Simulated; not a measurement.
The reference is V in the bcc (W type) structure (space group Im-3m, No. 229; a = 2.9587 Å).

The other end (x = 1) is Sc in the bcc (W type) structure (space group Im-3m, No. 229; the high-temperature β phase): 23.87 Å³/atom, gap zero; the ambient phase of Sc is hcp.

Computed with PBEsol (PAW; 420 eV plane waves; without spin-orbit coupling).

Base values:

```
Property                              Value
-----------------------------  ------------
Largest site moment                 0.00 μB
Magnetic state                 non-magnetic
Shortest interatomic distance       2.562 Å
```

Perturbation: a fraction x = 0.75 of the V sites is given to Sc, ordered in a cell of 4 atoms (starting symmetry P4/mmm) and fully relaxed.

Starting cell:

```
CELL_PARAMETERS angstrom
      0.00000    -3.48369     0.00000
      0.00000     0.00000    -3.48369
      6.96737     0.00000     0.00000
ATOMIC_POSITIONS crystal
  Sc 0.00000 0.00000 0.00000
  Sc 0.50000 0.50000 0.75000
  Sc 0.00000 0.00000 0.50000
  V  0.50000 0.50000 0.25000
```

Problem. Estimate the effect on the mixing energy, largest site moment, magnetic state, deviation of the volume from the linear and shortest interatomic distance.

Solution. The mixing energy is +0.13 eV/atom (to 0.01 eV only: unlike meshes or grids) (against bcc Sc, not the ambient hcp phase); the largest site moment goes from zero to 2.02 μB; the magnetic state goes from non-magnetic to ferromagnetic in the V moments, with a small opposite moment (−0.21 μB) on one Sc site; the deviation of the volume from the linear (Vegard-type) interpolation comes out as +0.8 %; the shortest interatomic distance increases by 0.278 Å (2.562 Å → 2.840 Å).

Other magnetic orders, which the real material may have, were not ruled out. These are small ordered cells, not random alloys; other orderings at the same x differ. Whether these cells are dynamically stable was not tested. Seeded moments were not kept for the base. Spin-polarised in the final run: Sc3V; the other runs are not. Sc has a high density of states at the Fermi level and may be magnetic at this level.
